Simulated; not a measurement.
Subject: the formation energy of ZrS2 (CdI2 type, P-3m1) from the elements. Reaction: 2 S (Fddd) + Zr (hcp) → ZrS2 (CdI2 type). The sign is products less reactants. The value is per atom of the solid.

ZrS2 (CdI2 type, P-3m1), 3 atoms in the cell. Conventional cell: a = 3.6349 Å, b = 3.6349 Å, c = 5.7203 Å, α = 90.00°, β = 90.00°, γ = 120.00°.

Method: PAW, neutral cells at 0 K with nuclei at rest, on structures from PBE+D3(BJ). The program runs with its PAW set soft_1. Other levels take these structures. The lattices are those relaxed with PBE+D3(BJ), so at other levels the solids can be strained, which adds to the spread. Larger cells are relaxed from a start prepared with the learned potential CHGNet, on a coarser mesh till forces fall under 0.03 eV/Å, which some starts already meet. A dispersion term (D3(BJ), or D4 for r2SCAN) was computed beside these levels and is taken off wherever the name lacks it. Space groups of crystals are read within 0.01 Å.

Measured enthalpy at 298 K, from tabulated formation enthalpies: -1.96 eV/atom (as tabulated in Zhang and co-workers, 2018, doi:10.1038/s41524-018-0065-z). It holds thermal and zero-point parts that the computed values lack, which would shift all levels alike, taken here as about 0.04 eV/atom at most.

Q: Which of the levels (LDA, PBEsol, r2SCAN) reproduces the measured value best, and by how much do the others miss?

A: 
```tsv
Method	computed (eV/atom)	computed less measured
r2SCAN	-1.79	0.17
LDA	-1.61	0.35
PBEsol	-1.58	0.38
```

r2SCAN comes closest here; PBEsol misses by 0.38 eV/atom. Every level misses by several times the thermal parts, so another phase or electronic state, or a fault of the measured row, is possible.
